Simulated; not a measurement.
The parent structure is AgBr in the rock salt structure (space group Fm-3m, No. 225; a = 5.841 Å). Axes: x, y, z lie along the cube axes.

(Cell as relaxed with PBE.)

Levels (PAW): PBE (420 eV, without spin-orbit coupling); r2SCAN (500 eV, no spin-orbit coupling).

Each level relaxes its own structure.

| base | PBE | r2SCAN |
|---|---|---|
| volume per atom | 24.91 Å³ | 24.20 Å³ |
| lattice parameter a | 584.1 pm | 578.5 pm |
| band gap | 0.69 eV | 1.29 eV |

Modification: a free-standing slab of 3 layers (6 atoms, 2 a layer) is cut normal to the z axis, with 15 Å of vacuum and the in-plane cell held at bulk.

```json
[
 {"quantity": "smallest direct gap", "PBE": "2.27 eV", "r2SCAN": "2.87 eV"},
 {"quantity": "band gap", "PBE": "0.92 eV", "r2SCAN": "1.47 eV"},
 {"quantity": "shift of the gap caused by the change", "PBE": "+0.24 eV", "r2SCAN": "+0.18 eV"},
 {"quantity": "excess energy per area of both faces (slab less bulk energy over the cell's area: twice a surface energy)", "PBE": "0.24 J/m²", "r2SCAN": "0.42 J/m²"},
 {"quantity": "gap character", "PBE": "indirect, X → Γ", "r2SCAN": "indirect, X → Γ"}
]
```

PBE's smallest direct gap lies 0.595 eV below r2SCAN's; PBE's band gap lies 0.55 eV below r2SCAN's; PBE's shift of the gap caused by the change lies 0.06 eV above r2SCAN's; PBE's excess energy per area of both faces lies 0.186 J/m² below r2SCAN's; the two agree on the gap character. Neither level is exact; r2SCAN is the comparison here, not a measurement.

The excess energy carries the mismatch between the slab's and the bulk's meshes. Stability against distortions was not tested. Labels are those of the standard path for the cell's own space group.
